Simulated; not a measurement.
## HfN, response to strain

The reference is HfN in the rock salt structure (space group Fm-3m, No. 225; a = 4.526 Å; relaxed with 0.1 eV smearing). Axes: x, y, z lie along the cube axes.

Strains are applied to the cell and any free atomic positions relax; under biaxial strain the out-of-plane vector relaxes too.

The values are results of r2SCAN, no spin-orbit coupling, not measurements.

Candidates:
(a) biaxial strain −2.50 %, plane normal [001], relaxed out of plane
(b) biaxial strain −1.50 %, plane normal [001], relaxed out of plane
(c) biaxial strain −3.00 %, plane normal [001], relaxed out of plane

**Question.** Order them by out-of-plane strain, lowest first.

**Answer.** (b) biaxial strain −1.50 %, plane normal [001], relaxed out of plane (+0.60 %), (a) biaxial strain −2.50 %, plane normal [001], relaxed out of plane (+1.01 %), (c) biaxial strain −3.00 %, plane normal [001], relaxed out of plane (+1.21 %)

No phonon test of stability was made. All final runs are without spin polarisation. An odd electron count without spin: HfN.
